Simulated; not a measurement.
## What uniaxial strain ε_xx = +0.50 % does to SnSe2

Consider SnSe2 in the CdI2 type structure (space group P-3m1, No. 164; a = 3.840 Å, c = 6.007 Å; layered, stacked along the Cartesian z axis). Axes: x lies along a and z along c of the hexagonal cell.

Modification: the cell is stretched by 0.50 % along x with no lateral relaxation; the atoms relax in the strained cell.

The values are results of DFT with PBE-D3(BJ), PAW potentials and a 420 eV plane-wave cutoff, no SOC, not measurements. k-mesh 10×10×6 (Γ-centred); smearing 0.05 eV (Fermi–Dirac).

* **Volume per atom**: 25.70 Å³ (base 25.57 Å³)
* **Space group**: C2/m (No. 12) (base P-3m1 (No. 164))
* **Shortest interatomic distance**: 5.158 bohr (base 5.160 bohr)
* **Energy relative to the base (free energy F)**: +0.2 meV/atom
* **Pressure (mean of the normal stresses, compression positive)**: -0.25 GPa (base 0.00 GPa)
* **Band gap**: 0.34 eV (base 0.36 eV)
* **Gap character**: indirect, Γ–C (21 % along) → k = (0, 0.400, 1/3) in the run's primitive reciprocal basis
* **Smallest direct gap**: 0.78 eV (base 0.82 eV)
* **Electron mass**: 0.19 mₑ along x, 0.64 mₑ along y, 0.24 mₑ along z (off the special points)
* **Stress (xx, yy, zz, yz, xz, xy; compression positive)**: (-0.51, -0.14, -0.09, 0.01, 0.00, 0.00) GPa

Masses are band curvatures over ±0.01 Å⁻¹ around the edge. Whether these cells are dynamically stable was not tested. k-point labels follow each cell's own Brillouin zone.
